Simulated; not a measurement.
Pt on the 1x1 (0001) surface of corundum (cut with top plane Al), one in a 1x1 cell, energies for each (20.0 Å²). Energies are against an atom of fcc Pt, without zero-point or thermal terms; each row is named by its start (#2, #3: further inequivalent places of a kind).

Host crystal: corundum, with a band gap (PBE, scalar-relativistic without spin-orbit coupling).

All values below come from PBE (plane waves to 420 eV, PAW).

Slab: 21 atoms, 6.7 Å thick at the start under the adsorbate (thin: gaps and levels are the slab's own); k 6x6x1, smearing 0.01 eV, dipole-corrected; 9 atoms held, the rest relaxed; each run with such symmetry as its start has; spin-polarised, no spin-orbit, no U, no dispersion correction.

A negative adsorption energy means that the adsorbate is more stable on the surface than in its reference. Starts that drift may end in the same place. Heights count from the host atoms within 0.3 Å of the top one. Moments of ungapped slabs depend on the mesh.

```json
[
 {"starting site": "top Al", "E_ads (eV)": "4.53", "height (Å)": "2.41", "nearest host atom (Å)": "Al 2.41", "bonded to": "Al", "change of the vacuum step (eV)": "-0.86", "lateral drift (Å)": "0.0", "moment (μB)": "0.4"},
 {"starting site": "top O", "E_ads (eV)": "3.36", "height (Å)": "1.49", "nearest host atom (Å)": "O 2.01", "bonded to": "Al + O", "change of the vacuum step (eV)": "-0.98", "lateral drift (Å)": "0.1", "moment (μB)": "0.0"},
 {"starting site": "over Al at depth 1.0 Å", "E_ads (eV)": "4.44", "height (Å)": "1.28", "nearest host atom (Å)": "O 2.50", "bonded to": "Al", "change of the vacuum step (eV)": "0.10", "lateral drift (Å)": "0.0", "moment (μB)": "0.1"},
 {"starting site": "over Al at depth 1.2 Å", "E_ads (eV)": "4.19", "height (Å)": "1.18", "nearest host atom (Å)": "O 2.41", "bonded to": "4 Al + 3 O", "change of the vacuum step (eV)": "0.31", "lateral drift (Å)": "0.0", "moment (μB)": "0.1"},
 {"starting site": "hollow Al-O-O-O over O at depth 2.3 Å", "E_ads (eV)": "3.36", "height (Å)": "1.49", "nearest host atom (Å)": "O 2.01", "bonded to": "Al + O", "change of the vacuum step (eV)": "-0.99", "lateral drift (Å)": "1.5", "moment (μB)": "0.0"},
 {"starting site": "hollow Al-O-O-O over O at depth 2.3 Å #2", "E_ads (eV)": "3.58", "height (Å)": "1.46", "nearest host atom (Å)": "O 2.03", "bonded to": "Al + O", "change of the vacuum step (eV)": "-0.50", "lateral drift (Å)": "0.7", "moment (μB)": "0.0"},
 {"starting site": "bridge O-O (span 2.6 Å)", "E_ads (eV)": "3.36", "height (Å)": "1.49", "nearest host atom (Å)": "O 2.01", "bonded to": "Al + O", "change of the vacuum step (eV)": "-0.99", "lateral drift (Å)": "1.2", "moment (μB)": "0.0"}
]
```
